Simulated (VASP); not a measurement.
**ZrN: stress against strain**

ZrN (rock salt, Fm-3m, 12.133 Å³/atom and stress up to 0.03 GPa in the relaxed cell, cube axes along x, y and z) under an equal strain ε along x and y, with z held. PBE in VASP (plane waves, PAW), 600 eV, 16×16×16 Γ-centred mesh, Methfessel-Paxton smearing 0.10 eV; ions are relaxed, or left where forces stay under 0.02 eV/Å, within the symmetry of each cell. Stress is positive for a compressed cell.

Here s stands for strain and y for stress xx.

```
strain (%)  stress xx (GPa)
----------  ---------------
-3.00                     ?
-1.50                 10.54
-1.00                  6.78
-0.50                  3.26
0.00                  -0.03
0.50                  -3.10
1.00                  -5.97
1.50                  -8.65
```

Problem. Using a straight line, estimate the missing y at s = -3.00 from the other rows, showing the fit.

Solution. Means: s 0, y 0.404. About the means, the sum of products is -44.715 and the sum of squares of s is 7.0000; the slope is their ratio. Least squares gives y = 0.404 - 6.3879·s. Residuals (row less fit): 0.554, -0.012, -0.338, -0.434, -0.310, 0.014, 0.528; standard error 0.444 (degrees of freedom: 5). The slope gives the elastic constants C11 + C12 = about 640 GPa. At the withheld row, y = 0.404 - 6.3879 × (-3.0) = 19.568 GPa. The calculation gives 23.42 GPa, 3.852 GPa above the prediction (12.0 % of the range of y in the table). The row lies outside the fitted rows, so this is an extrapolation. From the scatter of the fitted rows alone, a prediction at this place has a standard error of 0.692 GPa, so the miss is 5.6 times that.

A polynomial of degree 2 through the 12 other runs of the series gives 23.12 there, so most of the miss is curvature that the fit leaves out. In a metal these values are sensitive to mesh and smearing; energies are taken to zero smearing, stresses follow the free energy. The runs aren't spin-polarised. For ZrN: the electron count is odd and the run is not spin-polarised, which forces a metal. Rows are the converged runs of the series near zero and its far end, less any whose ions stayed unrelaxed beside relaxed ones; series whose fitted rows scatter by over a few per cent of the range, as at a crossing or softening among them, aren't shown in this form. Most that stay on the fit to the last digits aren't either.
